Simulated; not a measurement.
The reference is MoSe$_{2}$ in the 2H-MoS2 type structure (space group P6_3/mmc, No. 194; a = 3.228 Å, c = 12.346 Å; layered, stacked along the Cartesian z axis).

One thing is altered: the cell is scaled by 1.0328 in all directions, atoms relaxed at fixed cell.

Levels (PAW, earlier PAW set): PBEsol-D3(BJ) (420 eV, scalar-relativistic without spin-orbit coupling); r2SCAN (500 eV, scalar-relativistic without spin-orbit coupling); HSE06 (420 eV, no spin-orbit coupling); PBEsol+SOC (420 eV, noncollinear with spin-orbit coupling).

One geometry, relaxed with PBEsol-D3(BJ), under each level:

The valence-band top lists the three highest levels at Γ (Kramers pairs under SOC), from the VBM.

| level | band gap | lowest conduction level above the VBM at special points | valence-band top at Γ | hole mass |
|---|---|---|---|---|
| PBEsol-D3(BJ) | 0.72 eV | K 0.82 eV; H 0.82 eV; M 1.25 eV; L 1.27 eV | 0.00, -0.68, -1.08 eV | 1.8 mₑ along c, 0.64 mₑ across (at Γ) |
| r2SCAN | (withheld) | (withheld) | – | – |
| HSE06 | 1.24 eV | K 1.24 eV; H 1.24 eV; M 1.81 eV; Γ 2.87 eV | – | – |
| PBEsol+SOC | 0.71 eV | K 0.80 eV; H 0.80 eV; M 1.23 eV; L 1.26 eV | 0.00, -0.71, -1.07 eV | 1.7 mₑ along c, 0.64 mₑ across (at Γ) |

Problem. Give the withheld r2SCAN results.

Solution. 
- r2SCAN, band gap: 0.86 eV
- r2SCAN, lowest conduction level above the VBM at special points: K 0.89 eV; H 0.89 eV; M 1.34 eV; L 1.37 eV

Single points use the geometry relaxed with PBEsol-D3(BJ). The hybrid gap comes from the SCF mesh plus the semilocal run's edge points and a few special points and is an upper bound. Differences between runs with and without spin-orbit coupling are approximate. The cells carry an imposed strain or load. Effective masses come from finite differences of ±0.01 Å⁻¹. Stability against distortions was not tested.
